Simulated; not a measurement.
## CdS, response to strain

The reference is CdS in the wurtzite structure (space group P6_3mc, No. 186).

```
CELL_PARAMETERS angstrom
      4.19625     0.00000     0.00000
     -2.09812     3.63406     0.00000
      0.00000     0.00000     6.82952
ATOMIC_POSITIONS crystal
  Cd 0.66667 0.33333 0.49977
  Cd 0.33333 0.66667 0.99977
  S  0.66667 0.33333 0.12323
  S  0.33333 0.66667 0.62323
```

Cartesian axes are those of the cell as printed.

Strains are applied to the cell and any free atomic positions relax.

Method: PBE (plane waves to 420 eV, PAW, no spin-orbit coupling).

Notes on the quantities. pressure: mean of the normal stresses, compression positive.

```tsv
case	electron mass	pressure	band gap	shortest interatomic distance
base	0.12 mₑ along c, 0.13 mₑ across (at Γ)	0.00 GPa	1.11 eV	2.565 Å
tensor shear ε_xz = +0.67 %	0.12 mₑ along z, 0.13 mₑ across (at Γ)	0.00 GPa	1.10 eV	2.564 Å
tensor shear ε_xz = +1.67 %	0.12 mₑ along z, 0.13 mₑ across (at Γ)	-0.01 GPa	[?]	2.562 Å
tensor shear ε_xz = +1.00 %	[?]	0.00 GPa	1.09 eV	2.563 Å
tensor shear ε_xz = +1.33 %	0.12 mₑ along z, 0.13 mₑ across (at Γ)	-0.01 GPa	1.08 eV	2.563 Å
tensor shear ε_xz = +0.33 %	0.12 mₑ along z, 0.13 mₑ across (at Γ)	0.00 GPa	1.11 eV	2.565 Å
tensor shear ε_xz = +2.00 %	0.12 mₑ along z, 0.13 mₑ across (at Γ)	-0.01 GPa	[?]	2.562 Å
```

### Question
Complete the table.

### Answer

- tensor shear ε_xz = +1.67 %, band gap: 1.07 eV
- tensor shear ε_xz = +1.00 %, electron mass: 0.12 mₑ along k, 0.13 mₑ across (at Γ)
- tensor shear ε_xz = +2.00 %, band gap: 1.06 eV

Effective masses come from finite differences of ±0.01 Å⁻¹. Along k means along the line from Γ to the band edge. No phonon test of stability was made.

The program is an electronic-structure code.
